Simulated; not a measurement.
Consider GaP in the zinc blende structure (space group F-43m, No. 216; a = 5.506 Å). Axes: x, y, z lie along the cube axes.

All numbers come from PBE, no SOC, earlier PAW set.

For the base:

| Item | Value |
|---|---|
| Valence-band top at Γ | 0.00, 0.00, 0.00 eV |

Now apply this change: a free-standing slab of 3 layers (6 atoms, 2 a layer) is cut normal to [110], with 15 Å of vacuum and the in-plane cell held at bulk.

What does the calculation give for the valence-band top at Γ after the change?

The valence-band top at Γ (three highest levels, from the VBM) changes from 0.00, 0.00, 0.00 eV to 0.00, -0.69, -0.76 eV.

What happens to the excess energy per area of both faces?

The excess energy per area of both faces (slab less bulk energy over the cell's area: twice a surface energy) comes out as 1.60 J/m².

How does this affect the change of the spacing d12 from its bulk value of 1.947 Å?

The change of the spacing d12 from its bulk value of 1.947 Å is -3.4 %.

Slab and bulk use different k-meshes, which limits the precision of the excess energy. No phonon test of stability was made.
